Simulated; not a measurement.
YN (Fm-3m), r2SCAN with spin-orbit coupling, rigid bands run with an electronic-structure code: Condition of this run: hydrostatic pressure 10 GPa (the target of the relaxation). band gap 0.47 eV, N_c = 1.19e19 cm⁻³ and N_v = 2.33e19 cm⁻³ at 300 K, conductivity masses of 0.203 mₑ (electrons) and 0.571 mₑ (holes). Take k_BT = 0.02585 eV.

Problem. What thermal injection velocity √(2k_BT/πm) limits a ballistic channel?

Solution. 1.19e7 cm/s for electrons and 7.12e6 cm/s for holes, a ratio of √(m_h/m_e) = 1.68, for dilute carriers.

Problem. A film of it is 8 nm thick. Estimate the confinement energies in an infinite well.

Solution. ħ²π²/(2m t²) = 0.376 eV·nm²/(m/mₑ × t²) gives 28.9 meV for electrons and 10.3 meV for holes, so the gap would widen to about 0.51 eV. Finite barriers and nonparabolic bands lower this, and with several valleys or bands the heaviest mass along the normal sets the lowest level, not this average.

Problem. What built-in voltage has an abrupt junction with N_A = 1e17 and N_D = 1e18 cm⁻³, all dopants ionised?

Solution. V_bi = E_g/e − (k_BT/e) ln(N_c N_v/(N_A N_D)) = 0.47 − 0.02585 × 7.93 = 0.27 V. It follows the computed gap one for one.

Rigid, parabolic bands with the computed gap; masses take one relaxation time for all states.
